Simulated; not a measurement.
wurtzite AlN (1 0 0) on wurtzite GaN (1 0 0) (film strained to the substrate, started from cuts of the bulks and a machine-learned relaxation; slabs Ga10N10 and Al10N10)

A periodic stack without vacuum, wurtzite AlN (1 0 0) on wurtzite GaN (1 0 0) (film strained to the substrate, started from cuts of the bulks and a machine-learned relaxation; slabs Ga10N10 and Al10N10): substrate slab Ga10N10, film Al10N10, surface cells [[0, 1], [-1, 0]] and [[0, 1], [-1, 0]], film strained by +2.8 and +4.5 %, outermost planes GaN/GaN and AlN/AlN as cut. The film is cut between the closely spaced planes of wurtzite, so the crystal stacking does not continue across the interfaces: atoms in the film's outermost planes have three neighbours instead of four, and filled, localised nitrogen states of the film lie above the GaN valence edge. The offsets below compare the bulk band edges, not these states, and belong to this defective interface, not to a coherent one.

The start was prepared with a machine-learned potential, and the result is one local minimum, with the in-plane cell held and forces under 0.04 eV/Å; the film can end far from its bulk form.

Levels used, each named beside its values: PBE (plane waves to 420 eV, PAW); HSE06 (plane waves to 420 eV, PAW). Geometries and values that name no level are of the first. No spin–orbit coupling; PBE gaps are too small against experiment. Its k-point mesh 5×7×1, Fermi–Dirac width 0.05 eV. HSE06 ran on meshes of its own (7×7×4, 6×3×6); its edges and gaps are taken over the mesh and over extra points off it, mostly where PBE has its edges.

- interface area: 16.9 Å²
- period: 27.88 Å
- heights between the nearest atoms of the two slabs at the two interfaces: 1.69 and 1.69 Å
- Ga–N contacts across the interfaces within 1.22 times the sum of covalent radii: 2, mean 1.88 Å
- Al–N contacts across the interfaces within 1.22 times the sum of covalent radii: 2, mean 1.86 Å
- valence offset, film less substrate (PBE): -0.53 eV
- valence offset, film less substrate (HSE06 edges on the PBE line-up): -0.63 eV
- conduction offset (HSE06 edges on the PBE line-up): +1.20 eV
- spin-polarised check at this geometry: falls back to no moment

```
CELL_PARAMETERS angstrom
      5.24295     0.00007    -0.07888
      0.00020     3.21838     0.02912
      0.42269     1.34374    27.89094
ATOMIC_POSITIONS crystal
  Ga 0.37916 0.67191 0.06362
  Ga 0.87028 0.18970 0.02923
  N  0.75336 0.67214 0.06470
  N  0.24897 0.18908 0.02851
  Ga 0.37729 0.12135 0.16346
  Ga 0.87549 0.63810 0.13059
  N  0.75357 0.12130 0.16426
  N  0.25301 0.63810 0.12977
  Ga 0.37667 0.57138 0.26347
  Ga 0.87667 0.08771 0.23069
  N  0.75348 0.57107 0.26416
  N  0.25348 0.08797 0.23000
  Ga 0.37550 0.02210 0.36357
  Ga 0.87729 0.53816 0.33070
  N  0.75301 0.02147 0.36439
  N  0.25357 0.53874 0.32991
  Ga 0.37029 0.47269 0.46493
  Ga 0.87916 0.98930 0.43053
  N  0.74898 0.47174 0.46565
  N  0.25337 0.99030 0.42946
  Al 0.89634 0.44549 0.52624
  Al 0.36946 0.41816 0.58715
  N  0.23295 0.44678 0.52702
  N  0.74570 0.41819 0.58710
  Al 0.87887 0.90229 0.61921
  Al 0.37468 0.87060 0.68389
  N  0.25065 0.90186 0.62004
  N  0.75171 0.87085 0.68342
  Al 0.87621 0.35537 0.71468
  Al 0.37622 0.32315 0.77948
  N  0.25183 0.35515 0.71509
  N  0.75183 0.32329 0.77907
  Al 0.87469 0.80779 0.81026
  Al 0.37889 0.77505 0.87495
  N  0.25172 0.80759 0.81074
  N  0.75066 0.77550 0.87412
  Al 0.86948 0.25919 0.90701
  Al 0.39634 0.22464 0.96792
  N  0.24573 0.25907 0.90707
  N  0.73296 0.22793 0.96714
```
